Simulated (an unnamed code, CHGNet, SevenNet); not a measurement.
**SrCd2P2 (P-3m1, No. 164; start mp-8277): properties by level of theory**

```tsv
level (code)	equilibrium lattice constant a (Å)	c axis length (Å)
CHGNet 0.3.0 (CHGNet)	[?]	7.282
SevenNet-0 (SevenNet)	[?]	7.300
SevenNet-l3i5 (SevenNet)	4.395	7.295
PBEsol (unnamed code)	4.309	[?]
```

**Question.** Fill in the missing entries.

**Answer.** 
- CHGNet 0.3.0 (CHGNet), equilibrium lattice constant a (Å): 4.408
- SevenNet-0 (SevenNet), equilibrium lattice constant a (Å): 4.400
- PBEsol (unnamed code), c axis length (Å): 7.186

Caveats: the relaxation could not lower the start's symmetry, so the cell can be a saddle point above a distorted one (CHGNet 0.3.0, SevenNet-0, SevenNet-l3i5, PBEsol). The unnamed code's density-functional and Hartree–Fock values are scalar-relativistic unless marked +SOC, with PAW data made under PBE.

The computed numbers hold no vibrational or temperature effects.

A start named mp-… is a Materials Project structure, which can be a computed phase never made.
